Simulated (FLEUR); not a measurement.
Input and output of a self-consistent single point for HgI (I4/mmm, 4 atoms in the cell) (FLEUR).

Level of theory: LDA (Perdew-Zunger), all-electron FLAPW (FLEUR), scalar-relativistic valence in FLEUR.

The change in words: lattice scaled by 0.98. Reference geometry:
```yaml
crystal:
  lattice:
    - [-2.53522, 2.53522, 5.88584]
    - [2.53522, -2.53522, 5.88584]
    - [2.53522, 2.53522, -5.88584]
  atoms:
    - { symbol: Hg, position: [0.88844, 0.88844, 0.00000] }
    - { symbol: Hg, position: [0.11156, 0.11156, 0.00000] }
    - { symbol: I, position: [0.65442, 0.65442, 0.00000] }
    - { symbol: I, position: [0.34558, 0.34558, 0.00000] }
```

Reference input (self-consistent single point, DFT, LDA (Perdew-Zunger), all-electron FLAPW (FLEUR), scalar-relativistic valence): Kmax = 4.4 1/bohr; GmaxXC = 17.6 1/bohr; xcFunctional = pz; jspins = 1; l_soc = F; mode = hist; fermiSmearingEnergy = 0.00073499 Htr; mesh (inpgen div1-3) = 5 5 5; inpgen gamma flag = false; Gmax = 17.6 1/bohr; numbands = 0; maxIterBroyd = 40. This run's input differs from it in these lines:

```diff
@@ -3,5 +3,5 @@
 &input film=f /
--4.7908714657 4.7908714657 11.1226256134
-4.7908714657 -4.7908714657 11.1226256134
-4.7908714657 4.7908714657 -11.1226256134
+-4.6950547923 4.6950547923 10.9001727232
+4.6950547923 -4.6950547923 10.9001727232
+4.6950547923 4.6950547923 -10.9001727232
 1.0
@@ -46,5 +46,5 @@
          <bravaisMatrix>
-            <row-1>   -4.7908714657000004     4.7908714657000004    11.1226256134000003</row-1>
-            <row-2>    4.7908714657000004    -4.7908714657000004    11.1226256134000003</row-2>
-            <row-3>    4.7908714657000004     4.7908714657000004   -11.1226256134000003</row-3>
+            <row-1>   -4.6950547922999997     4.6950547922999997    10.9001727232000007</row-1>
+            <row-2>    4.6950547922999997    -4.6950547922999997    10.9001727232000007</row-2>
+            <row-3>    4.6950547922999997     4.6950547922999997   -10.9001727232000007</row-3>
          </bravaisMatrix>
```

Output, abridged:

```
 Iteration:     1   Distance:       7.90553023 me/bohr^3
 Iteration:     2   Distance:       7.29240923 me/bohr^3
 Iteration:     3   Distance:       3.79578699 me/bohr^3
 Iteration:     4   Distance:       0.95798176 me/bohr^3
 Iteration:     5   Distance:       0.68476591 me/bohr^3
   [... 7 lines left out ...]
 Iteration:    13   Distance:       0.00014467 me/bohr^3
 Iteration:    14   Distance:       0.00009247 me/bohr^3
 Iteration:    15   Distance:       0.00002986 me/bohr^3
 Iteration:    16   Distance:       0.00000339 me/bohr^3
 Reset of history
 Run finished successfully
 Stop message:
   Structural relaxation: new displacements generated

[file out, last iteration]
             iter=     17
[...]
          total density-effective poten   -9.3307996439E+04
          total charge density-energy d   -1.0773823566E+03
 Updated energy parameters for spin:           1
[...]
 fermi energy and band-weighting factors:

[...]
FERMIE:
          first approx. to ef    (T=0)  :   0.143599 htr   (energy of the highest occ. eigenvalue)
          number of occ. states  (T=0)  :        630
          first approx. to seigv (T=0)  : -56.242655 htr
          sum of weights of occ. states :  35.000000
          sum of semicore charge        :   0.000000 e
FERHIS:  Fermi-Energy by histogram:
          bandgap                     :   0.071343 htr
   [... lines left out ...]
          charge neutrality (T=0)     :   0.000000    (zero if the highest occ. eigenvalue is "entirely" occupied)
 Direct bandgap for spin            1 :    7.9670957201378789E-002  Htr
 ---->    free energy=                    -53528.7776340912 htr
   [... lines left out ...]
      extrapolation for T->0
 ---->    total electron energy=          -53528.7776340912 htr
 ***** TOTAL FORCES ON ATOMS *****
 TOTAL FORCE FOR ATOM TYPE=  1  X=  0.000   Y=  0.000   Z= -2.432
                       FX_TOT= 0.000000 FY_TOT= 0.000000 FZ_TOT=-0.002037
 TOTAL FORCE FOR ATOM TYPE=  2  X=  0.000   Y=  0.000   Z= -7.534
                       FX_TOT= 0.000000 FY_TOT= 0.000000 FZ_TOT=-0.003083
```

The run converged in 16 iterations. FLEUR gives forces in its relaxation mode, with a further iteration, so its stop message speaks of a relaxation. Against the reference run the free energy drops by 27.2 meV/atom, the largest force (on iodine) goes from 0.151 to 0.159 eV/Å in size but reverses its direction, and the gap on the mesh goes from 1.794 to 1.941 eV.

The starting cell comes from a database of computed structures (which also holds hypothetical and non-ambient phases and stackings), without a prior relaxation at this level. For this run, on top of that: lattice scaled by 0.98. Spin-orbit coupling is off. Values depend on the basis (sphere radii, cutoffs, local orbitals), which need not be converged.

Cost on one core of a shared machine: roughly 5 min.
